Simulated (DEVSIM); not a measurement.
Structure: Ti/ZrO2/SiO2/p-Si capacitor, at 300 K.

Layer 1 from the left is ZrO2, thickness (nm) 3.80. Layer 2 from the left is SiO2, thickness (nm) 0.910. Layer 3 from the left is Si, thickness (nm) 490, Na (cm⁻³) 1.4e18.

Metal gate on the left, work function 4.33 eV. Fixed charge at the semiconductor interface 1.9e10 cm⁻² (in units of +e); no interface traps.

The device is made up for the run: typed textbook-type constants, with dimensions and the other settings drawn at random. Values at 300 K.

ZrO2: gap (eV) 5.7, affinity (eV) 2.6, permittivity 25. SiO2: gap (eV) 9, affinity (eV) 0.9, permittivity 3.9. Si: gap (eV) 1.124, affinity (eV) 4.05, permittivity 11.7, Nc (cm⁻³) 2.86e19, Nv (cm⁻³) 3.1e19.

Model (solved in DEVSIM): 1D Poisson equation in equilibrium, Boltzmann statistics, complete ionisation; no quantum confinement or tunnelling. Metal contacts follow the ideal Schottky-Mott rule: no Fermi-level pinning, no interface dipoles.

Task: What does the simulation give for the flat-band voltage?

Result: flat-band voltage -0.77 V.
